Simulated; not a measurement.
## Defect calculation: F on an Ag site (off centre) in fcc Ag

Level of theory: PBE, PAW (plane waves to 420 eV). Set-up: 32-site cell; 6×6×6 shifted k-points; start: the Ag site; off centre in the vacancy; not converged in cell size; the relaxation kept the symmetry of the starting site; relaxed from one start, so a lower configuration may exist.

Neighbours after relaxation, in Å: of the emptied site: F 0.40; of the F atom: Ag 2.67, Ag 2.67, Ag 2.67, Ag 2.67.

Formation energies E_f are those of the neutral cell. Chemical conditions: impurity bounded by its compound with the host (Δμ(Ag) = 0.00 eV, Δμ(F) = -1.70 eV, bounded by AgF2 (Pbca); only phases computed here count, gases as isolated molecules at 0 K). AgF, which forms from Ag and AgF2, isn't counted, so the real limit on Δμ(F) beside silver metal is lower and E_f there is higher. Reference phases: Ag: fcc Ag, F: F2 molecule in a box.

```json
[
 {"charge": "0", "moment (μB)": "not spin-polarised", "point group": "C4v", "largest move of an Ag atom off its lattice site (Å)": "0.02", "E_f, impurity bounded by its compound with the host (eV)": "0.39"}
]
```

Point groups are those of the whole cell at tolerances of 0.03 and 0.1 Å ("near" where only the looser one holds); none is given for unsettled states.
